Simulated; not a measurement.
**SnTe: biaxial strain +0.42 %, plane normal [111], relaxed out of plane**

Consider SnTe in the rock salt structure (space group Fm-3m, No. 225; a = 6.289 Å). Axes: x, y, z lie along the cube axes.

Now apply this change: tensile biaxial strain of 0.42 % in the plane normal to [111], as in epitaxy on a mismatched substrate; the out-of-plane cell vector relaxes, while symmetry keeps the atoms at inversion centres, so that a polar (ferroelectric) shift of Sn against Te was not tried.

Method: plane-wave PAW DFT at the PBEsol level (unnamed code 420 eV), scalar-relativistic without spin-orbit coupling. k-mesh 13×13×13 (Γ-centred); smearing 0.05 eV (Fermi–Dirac).

| quantity | base | changed | shift |
|---|---|---|---|
| volume per atom | 31.09 Å³ | 31.21 Å³ | +0.12 Å³ |
| space group | Fm-3m (No. 225) | R-3m (No. 166) | – |
| energy relative to the base (free energy F) | 0 meV/atom | +0.2 meV/atom | +0.2 meV/atom |
| pressure (mean of the normal stresses, compression positive) | -0.01 GPa | -0.19 GPa | -0.18 GPa |
| out-of-plane strain | – | -0.45 % | – |
| mean in-plane stress (compression positive) | – | -0.3 GPa | – |

Spin-orbit coupling, missing from the scalar runs, can matter with Te. No phonon test of stability was made.
